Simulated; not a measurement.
N on the 1x1 (111) surface of fcc Rh, one in a 1x1 cell, energies for each (6.4 Å²). Energies are against ½ N2(g), without zero-point or thermal terms; each row is named by its start.

These are PBE (plane waves to 420 eV, PAW) values and carry that method's errors.

Question: Which site binds most strongly?
(A) hollow Rh-Rh-Rh over Rh at depth 4.4 Å
(B) hollow Rh-Rh-Rh over Rh at depth 2.2 Å
(C) top Rh

Answer: B, hollow Rh-Rh-Rh over Rh at depth 2.2 Å. Adsorption energies: hollow Rh-Rh-Rh over Rh at depth 2.2 Å 1.11 eV; hollow Rh-Rh-Rh over Rh at depth 4.4 Å 1.14 eV; top Rh 2.01 eV.
